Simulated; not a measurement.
Start from KMgF₃ in the cubic perovskite structure (space group Pm-3m, No. 221; a = 4.054 Å). Axes: x, y, z lie along the cube axes.

Calculations: PBE/PAW, no spin-orbit coupling.

Strains are applied to the cell and any free atomic positions relax; under biaxial strain the out-of-plane vector relaxes too.

One change was made to it. Results:

| quantity | base | after |
|---|---|---|
| band gap | 6.96 eV | 6.66 eV |
| pressure (mean of the normal stresses, compression positive) | 0.01 GPa | -2.31 GPa |
| smallest direct gap | 7.28 eV | 6.97 eV |

Question: Name the change that was made.
A. biaxial strain +1.20 %, plane normal [001], relaxed out of plane
B. biaxial strain +3.00 %, plane normal [001], relaxed out of plane
C. biaxial strain +0.60 %, plane normal [001], relaxed out of plane
D. biaxial strain +1.80 %, plane normal [001], relaxed out of plane

Answer: B, biaxial strain +3.00 %, plane normal [001], relaxed out of plane. For comparison, the band gap in the other runs: biaxial strain +0.60 %, plane normal [001], relaxed out of plane gives 6.90 eV; biaxial strain +1.20 %, plane normal [001], relaxed out of plane gives 6.84 eV; biaxial strain +1.80 %, plane normal [001], relaxed out of plane gives 6.78 eV.

Stability against distortions was not tested.
